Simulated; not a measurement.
# B on the Hf site (B_Hf) in metastable polar orthorhombic HfO2

Calculation: PBE, PAW (plane waves to 420 eV). The supercell holds 96 host sites (2×2×2 repeats of a cell of 12 atoms), with a 2×2×2 shifted k-point sampling for the final energies. Site at the start: the Hf site. Charged cells carry a point-charge image correction with potential alignment at far atoms. Dielectric constants: PBE linear response of the host. Host gap at this level: 4.36 eV. A cell of this size leaves errors of a few tenths of an eV. PBE underestimates the host's gap, which shifts levels and can delocalise carriers. Spin–orbit coupling is left out, which matters for these heavy elements. Each state is the lowest found from its start.

Formation energies E_f are given with the Fermi level at the valence-band maximum. Chemical conditions: Hf-rich (Δμ(Hf) = 0.00 eV, Δμ(B) = -1.51 eV, bounded by HfB2 (P6/mmm); only phases computed here count, gases as isolated molecules at 0 K); O-rich (Δμ(Hf) = -10.30 eV, Δμ(B) = -5.92 eV, bounded by B2O3 (P3_121); only phases computed here count, gases as isolated molecules at 0 K). Reference phases: B: alpha boron, Hf: hcp Hf.

Charges with a result: +1, 0, −1. Others weren't obtained, and one of them could lie lower, also by skipping a charge.

```
charge         moment (μB)  point group  largest move off a lattice site (Å)  image correction with alignment (eV)  E_f, Hf-rich (eV)  E_f, O-rich (eV)
------  ------------------  -----------  -----------------------------------  ------------------------------------  -----------------  ----------------
+1†     not spin-polarised            –                                 1.26                                 -0.41                  –                 –
0†                     1.0            –                                 1.27                                  0.00               8.26              2.37
−1      not spin-polarised           C1                                 1.27                                  0.48               8.35              2.46
```

† Not settled in this cell, so no level is given: charge +1: a level filled in part, carriers not clearly localised, level within 0.1 eV of a band edge or past it; charge 0: level within 0.1 eV of a band edge or past it.

Point groups are those of the whole cell at tolerances of 0.03 and 0.1 Å ("near" where only the looser one holds); none is given for unsettled states.

Flagged in the runs: a host whose relaxation on this sampling wasn't shown to rest, a strain field that reaches the edge of the cell.

All states together cost roughly 4 core-hours.
